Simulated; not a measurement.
Base system: PbI2 in the CdI2 type structure (space group P-3m1, No. 164; a = 4.5599 Å, c = 7.0539 Å). Axes: x lies along a and z along c of the hexagonal cell.

Method: r2SCAN+rVV10, PAW, cutoff 500 eV, scalar-relativistic without spin-orbit coupling.

For the base:

```
Item                             Result
-----------------------------  --------
Shortest interatomic distance   3.236 Å
Band gap                        2.58 eV
Pressure                       0.00 GPa
```

Modification: strain tensor (xx, yy, zz, yz, xz, xy) = (+1.08, +0.64, +0.75, −2.16, −0.94, +1.92) %; the atoms relax in the strained cell.

Problem. How does this affect the energy relative to the base?

Solution. The energy grows by 4.9 meV/atom.

Problem. What happens to the shortest interatomic distance?

Solution. The shortest interatomic distance stays essentially unchanged (3.236 Å against 3.234 Å).

Problem. Estimate the effect on the band gap.

Solution. The band gap shrinks by 0.02 eV to 2.56 eV.

Problem. What happens to the pressure?

Solution. The pressure (mean of the normal stresses, compression positive) goes from zero to -0.24 GPa.

Spin-orbit coupling, missing from the scalar runs, can matter with I and Pb. Whether these cells are dynamically stable was not tested.
